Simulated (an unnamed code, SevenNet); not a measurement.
For CdCO3 (R-3c, No. 167), the machine-learned potential SevenNet-0 (trained on PBE and PBE+U data) gives:

- lattice parameter a = 5.007 Å
- c axis length = 16.603 Å

Task: What does r²SCAN+rVV10 in the unnamed code (PAW) give for the same quantities?

Result: 
- lattice constant a: 4.936 Å (falls by 1.4 %)
- lattice parameter c: 16.112 Å (falls by 3.0 %)

Changes are worked out from the printed values.

Unless a cell is named, each level is at its own relaxed cell (SevenNet-0 12.02, r²SCAN+rVV10 11.33 Å³/atom).

The unnamed code's density-functional and Hartree–Fock values are scalar-relativistic unless marked +SOC, with PAW data made under PBE.

The unnamed code is a program for electronic structure.
